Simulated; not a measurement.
(Hf,Si)O2: Hf₅O₁₆Si₃

A 24-atom cell of (Hf,Si)O2 started in the polar orthorhombic (Pca2_1) structure, site fractions Hf 0.625, Si 0.375, short-range order +0.20 among the nearest mixed sites (0 is random, a negative value favours unlike neighbours), space group P1 at the end.

Computed with PBE (plane waves to 420 eV, PAW). Spin–orbit coupling is left out; PBE gaps are too small against experiment. Its k-point mesh 4×2×4, Fermi–Dirac width 0.01 eV.

The volume per atom is 10.58 Å³ and the Hf–O bonds (within 1.22 times the sum of covalent radii) is 2.194 Å on average, from 1.973 to 2.931 (35). The O–Si bonds (within 1.22 times the sum of covalent radii) comes out as 1.789 Å on average, from 1.694 to 1.941 (16) and the check of the structure type comes out as not passed: over a tenth of the atoms count other neighbours than the ideal type within 1.2 times their shortest bond (scaled by covalent radii), so no mixing enthalpy is given. The PBE gap over the mesh and listed points off it comes out as 4.56 eV.

```yaml
crystal:
  lattice:
    - [5.39143, -0.08856, 0.01445]
    - [-0.17138, 9.37020, 0.18680]
    - [0.01776, 0.09623, 5.02774]
  atoms:
    - { symbol: Hf, position: [0.54118, 0.38646, 0.31611] }
    - { symbol: Si, position: [0.58726, 0.88164, 0.31072] }
    - { symbol: Hf, position: [0.97232, 0.38338, 0.81915] }
    - { symbol: Si, position: [0.87826, 0.86432, 0.77857] }
    - { symbol: Hf, position: [0.44272, 0.10189, 0.84920] }
    - { symbol: Si, position: [0.46189, 0.62171, 0.74213] }
    - { symbol: Hf, position: [0.02741, 0.10580, 0.34907] }
    - { symbol: Hf, position: [0.08495, 0.65309, 0.25872] }
    - { symbol: O, position: [0.86374, 0.49146, 0.14201] }
    - { symbol: O, position: [0.78793, 0.97364, 0.07194] }
    - { symbol: O, position: [0.68441, 0.51547, 0.62904] }
    - { symbol: O, position: [0.66118, 0.98832, 0.57680] }
    - { symbol: O, position: [0.11123, 0.99387, 0.69312] }
    - { symbol: O, position: [0.22661, 0.51212, 0.57002] }
    - { symbol: O, position: [0.34147, 0.97709, 0.19040] }
    - { symbol: O, position: [0.35890, 0.52920, 0.03615] }
    - { symbol: O, position: [0.33603, 0.22463, 0.51527] }
    - { symbol: O, position: [0.41208, 0.74026, 0.44433] }
    - { symbol: O, position: [0.15888, 0.22906, 0.02309] }
    - { symbol: O, position: [0.08689, 0.74855, 0.90189] }
    - { symbol: O, position: [0.65179, 0.26139, 0.00645] }
    - { symbol: O, position: [0.61714, 0.75633, 0.89948] }
    - { symbol: O, position: [0.84058, 0.26717, 0.50689] }
    - { symbol: O, position: [0.86514, 0.79314, 0.44146] }
```
